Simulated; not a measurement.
```
CELL_PARAMETERS angstrom
     -0.02672     2.83873     2.83873
      2.83873    -0.02672     2.83873
      2.83873     2.83873    -0.02672
ATOMIC_POSITIONS crystal
  Ge 0.99932 0.99932 0.99932
  Ge 0.25068 0.25068 0.25068
```

Computed with PBE with spin-orbit coupling, rigid bands (plane waves, PAW). Condition of this run: biaxial stress in (111) of -1.4 GPa (compression positive) (the target of the relaxation). How the cell was made: cell and atoms relaxed with PBEsol, then loaded as said.

### Question
Is this a good metal at this level?

### Answer
No. No gap shows, but r2SCAN opens one on the same cell, so the missing gap may be the functional's error (that test had no spin-orbit coupling). N(E_F) = 0.026 states/eV a cell at 300 K and the Drude plasma energy along x, y and z alike is 0.52 eV, far under that of a simple or noble metal. Both values are rough, since the Fermi surface is tiny for the 14×14×14 k-mesh.
